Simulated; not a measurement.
Start from AlCo in the CsCl type structure (space group Pm-3m, No. 221; a = 2.824 Å; weakly magnetic (sensitive to the mesh)).

The other end (x = 1) is AlSn in the CsCl type structure (space group Pm-3m, No. 221; a hypothetical phase, not in the database extracts checked): 21.96 Å³/atom, gap zero; this end may not be an ambient phase.

The values are results of r2SCAN, without spin-orbit coupling, not measurements.

For the base:

The volume per atom is 11.26 Å³.

Modification: a fraction x = 0.5 of the Co sites is given to Sn, ordered in a cell of 4 atoms (starting symmetry P4/mmm) and fully relaxed.

Tabulated Pauling electronegativity and covalent radius: Co 1.88, 1.26 Å; Sn 1.96, 1.39 Å.

Starting cell:

```
Al2CoSn
1.0
   -3.21454     0.00000     0.00000
    0.00000    -3.21454    -3.21454
    0.00000    -3.21454     3.21454
Al Co Sn
2 1 1
Direct
  0.00000   0.00000   0.00000
  0.00000   0.50000   0.50000
  0.50000   0.50000   0.00000
  0.50000   0.00000   0.50000
```

### Question
How does this affect the mixing energy?

### Answer
The mixing energy comes out as +0.33 eV/atom (to 0.01 eV only: unlike meshes or grids) (against an end that may be hypothetical).

### Question
What does the calculation give for the volume per atom after the change?

### Answer
The volume per atom grows by 4.49 Å³, from 11.26 Å³ to 15.75 Å³.

The magnetic state is the one reached from the starting moments; the real material's order can differ, and small cells can't hold many antiferromagnetic ones. These are small ordered cells, not random alloys; other orderings at the same x differ. Whether these cells are dynamically stable was not tested. Starting moments died away, wholly or in part, for the base; another magnetic solution may exist. Under x(Sn) = 0.5, 4 atoms, P4/mmm the cell changed shape so far that it is another structure.
